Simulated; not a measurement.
System: fluorite SrF₂. Method: HSE06 (PAW).

The input as run:

Input:
```yaml
crystal:
  lattice:
    - [0.0, 2.8552988979, 2.8552988979]
    - [2.8552988979, 0.0, 2.8552988979]
    - [2.8552988979, 2.8552988979, 0.0]
  atoms:
    - { symbol: Sr, position: [0.0, 0.0, 0.0] }
    - { symbol: F, position: [0.25, 0.25, 0.25] }
    - { symbol: F, position: [0.75, 0.75, 0.75] }
basis:
  ecutwfc: 460
  ecutrho_ratio: 4
  xc_grid: 2
kpoints:
  mp_grid: { grid: [8, 8, 8] }
hamiltonian:
  xc: hse06
  dispersion: none
  pseudopotentials: { kind: paw }
scf:
  occupations: { method: fermi_dirac, width: 0.01 }
  convergence: { dr2_threshold: 0.0000000003 }
output:
  forces: true
  stress: true
  eigenvalues: true
```

Q: How many irreducible k-points, plane waves at Γ does the program set up, and what pressure does the run end with?

A: 29 irreducible k-points, 1037 plane waves at Γ; P = 4.10 GPa, so the cell is compressed and would expand at this level.

Excerpt of the program's output:

```
WARN output.stress: scf.exx.energy_threshold = 1e-6 eV is looser than the 3e-8 eV advised for a stress under a hybrid functional (1e-8 eV for each atom of the …
Crystal: 3 atoms, lattice volume = 46.557 Å³
Basis set: ecut = 460 eV, 1037 PW (Γ), exchange–correlation on 60×60×60 points (8 copies of the dense FFT grid, shifted against one another)
Bands: 16, of which v1, the nominal top of the filled ones, is band 12 counted from 1 (11 counted from 0)
Symmetry: 48 space group operations
Space group: Fm-3m (ITA 225), of the structure as read, at distance tolerance 3.6e-5 Å
k-points: 29 of 512
SCF iter   1: F=—  HF=-5167.147929 eV  |F-HF|=—  |Δ(HF+E_count)|=         —  Δρ=1.35e-3  dr2=3.91e-4
SCF iter   2: F=-5167.148124 eV  HF=-5167.148076 eV  |F-HF|=4.78e-5  |Δ(HF+E_count)|=   1.47e-4  Δρ=5.54e-4  dr2=5.44e-5
Crystal: 3 atoms, lattice volume = 46.557 Å³
Initial density: handed on by an earlier stage of this run
  ...
Crystal: 3 atoms, lattice volume = 46.557 Å³
SCF iter   3: F=—  HF=-5169.493550 eV  |F-HF|=—  |Δ(HF+E_count)|=   9.94e-8  Δρ=4.34e-6  dr2=7.32e-9
SCF iter   4: F=-5169.493550 eV  HF=-5169.493550 eV  |F-HF|=1.18e-11  |Δ(HF+E_count)|=   3.11e-9  Δρ=4.87e-7  dr2=6.20e-11
SCF 3 converged in 4 iterations: F = -5169.493550 eV  dr2 = 6.20e-11
Free energy (F): -5169.493550 eV
Internal energy: -5169.493550 eV  (E = F + TS)
E sigma→0 (E₀):  -5169.493550 eV
Fermi energy:    6.544228 eV
--- Forces (eV/Å), atoms counted from 1 ---
  atom   1  Sr    -0.00000000     0.00000000     0.00000000
  atom   2  F     -0.00000000     0.00000000     0.00000000
  atom   3  F      0.00000000    -0.00000000     0.00000000
--- Stress (GPa, compression-positive) ---
        4.099535      -0.000000      -0.000000
       -0.000000       4.099535       0.000000
        0.000000       0.000000       4.099535
  P = ⅓ Tr σ = 4.0995 GPa (40.995 kbar)
```

The cell is one volume of an energy–volume scan, off the minimum.

The PAW data were made under PBE.
